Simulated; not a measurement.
We consider antifluorite Li2S, described by revPBE (PAW).

Settings: plane-wave cutoff 520 eV, 10×10×10 k mesh, Fermi–Dirac smearing 0.01 eV, scalar-relativistic PAW data made under PBE.

Cell (relaxed at this level):

```
Li2S
1.0
    0.00000     2.88755     2.88755
    2.88755     0.00000     2.88755
    2.88755     2.88755     0.00000
Li S
2 1
Direct
  0.25000   0.25000   0.25000
  0.75000   0.75000   0.75000
  0.00000   0.00000   0.00000
```

Question: Predict the bulk modulus B0, band gap, smallest direct gap on the k points sampled and pressure derivative B′ of the bulk modulus.

Answer: 
* **bulk modulus B0**: 37.7 GPa
* **band gap**: 3.54 eV (indirect)
* **smallest direct gap on the k points sampled**: 4.20 eV
* **pressure derivative B′ of the bulk modulus**: 3.8

The computed numbers hold no vibrational or temperature effects.

The program is a code for electronic structure.
